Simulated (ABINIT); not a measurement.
A user runs ABINIT on NaBr (rock salt with slightly displaced atoms, 2 atoms in the cell) and asks whether the run is sound. The aim is a self-consistent single point with DFT, revPBE, plane waves, norm-conserving pseudopotentials (PseudoDojo nc-sr-05 PBE standard, files made for PBE).

Cell that was meant: a = 4.1883 Å, b = 4.1883 Å, c = 4.1883 Å, α = 60.00°, β = 60.00°, γ = 60.00°.

Part of the input:

```
xred
         0.0016600000    0.0016990000    0.0030350000
         0.4983400000    0.4983010000    0.4969650000
cellcharge -2
ecut 44
ixc 14
occopt 1
nband 11
kptopt 1
ngkpt 5 5 5
nshiftk 1
```

Output (repeated stretches shortened):

```
 Symmetries : space group P1 (#  1); Bravais aP (primitive triclinic)

 -outvars: echo values of preprocessed input variables --------
   [... lines left out ...]

 getcut: wavevector=  0.0000  0.0000  0.0000  ngfft=  48  48  48
         ecut(hartree)=     44.000   => boxcut(ratio)=   2.03104

12 -101130 1 -1 1992                          pspcod,pspxc,lmax,lloc,mmax
     nproj     2     2     0

12 -101130 2 -1 1098                          pspcod,pspxc,lmax,lloc,mmax
     nproj     2     2     2

   3.36144433E+02                                ecore*ucvol(ha*bohr**3)

 newkpt: prtvol=0 or 1, do not print more k-points.
_setup2: Arith. and geom. avg. npw (full set) are    4886.552    4886.549
--- !BeginCycle
solver: {iscf: 7, nstep: 50, nline: 4, wfoptalg: 0, }
tolerances: {tolvrs: 1.00E-11, }
...

     iter   Etot(hartree)      deltaE(h)  residm     vres2
 ETOT  1  -61.068350103463    -6.107E+01 3.979E-01 3.163E+02
 ETOT  2  -61.159702732021    -9.135E-02 3.423E-03 9.675E+00
 ETOT  3  -61.160998681690    -1.296E-03 1.789E-04 1.153E+00
 ETOT  4  -61.161121770867    -1.231E-04 6.988E-05 3.838E-02
 ETOT  5  -61.161127690911    -5.920E-06 5.992E-06 2.405E-03
 ETOT  6  -61.161127990437    -2.995E-07 1.109E-05 7.270E-05
 ETOT  7  -61.161127998046    -7.608E-09 4.916E-06 5.419E-07
 ETOT  8  -61.161127998103    -5.657E-11 8.134E-06 5.648E-09
 ETOT  9  -61.161127998104    -1.229E-12 3.929E-06 2.930E-10
 ETOT 10  -61.161127998104    -2.771E-13 6.014E-06 9.257E-12
 At SCF step   10       vres2   =  9.26E-12 < tolvrs=  1.00E-11 =>converged.

 Cartesian components of stress tensor (hartree/bohr^3)
  sigma(1 1)= -2.04305248E-03  sigma(3 2)=  1.24923642E-07
  sigma(2 2)= -2.04303691E-03  sigma(3 1)=  1.25980818E-07
  sigma(3 3)= -2.04258156E-03  sigma(2 1)=  1.76933302E-07

 ----iterations are completed or convergence reached----

 reduced coordinates (array xred) for    2 atoms
       0.001660000000      0.001699000000      0.003035000000
       0.498340000000      0.498301000000      0.496965000000
 cartesian forces (eV/Angstrom) at end:
    1     -0.00313795032772    -0.00310834842037    -0.00216155094173
    2      0.00313795032772     0.00310834842037     0.00216155094173
   [... lines left out ...]
 Fermi (or HOMO) energy (hartree) =   0.23826   Average Vxc (hartree)=  -0.34321
 Fermi (or HOMO) energy (eV) =   6.48349   Average Vxc (eV)=  -9.33928
total_energy        : -6.11611279981040E+01
   [... lines left out ...]
monopole_correction :  8.19237462316804E-01
monopole_correction_eV:  2.22925850595948E+01
...

-Cartesian components of stress tensor (GPa)         [Pressure=  6.0104E+01 GPa]
- sigma(1 1)= -6.01086692E+01  sigma(3 2)=  3.67537983E-03
- sigma(2 2)= -6.01082109E+01  sigma(3 1)=  3.70648301E-03
- sigma(3 3)= -6.00948142E+01  sigma(2 1)=  5.20555659E-03

 Calculation completed.
```

Q: Is this run sound? If not, what is wrong?

A: The run is not sound. The fault is an unintended net charge. A charged periodic cell changes the electron count and is neutralised by a uniform background, so energy, forces and pressure belong to another system. To fix it, remove the charge. The run converged in 10 iterations without an error; against the sound input the pressure goes from 2.65 to 60.10 GPa, the largest force goes from 0.069 to 0.005 eV/Å and no clean gap remains on the mesh (bands overlap, yet occopt 1 fills the lowest nine at every k-point, which isn't the ground state even of the charged cell), against 4.48 eV before.

The sound input it was made from differs as follows (other fixes are possible):
```diff
-cellcharge -2
-nband 11
+nband 10
```

With that input, the run converged in 12 iterations: free energy E − TS -1676.52 eV; top of the valence band (on the code's own zero) 0.05 eV; gap on the k-point mesh 4.48 eV; pressure 2.65 GPa; largest force (vector length) 0.069 eV/Å (DFT, revPBE, plane waves, norm-conserving pseudopotentials (PseudoDojo nc-sr-05 PBE standard, files made for PBE)).

On the sound input: the starting cell comes from a database of computed structures (which also holds hypothetical and non-ambient phases and stackings), without a prior relaxation at this level. Its atoms were displaced at random from the sites of space group no. 225. The potentials were made for another functional than the one used.
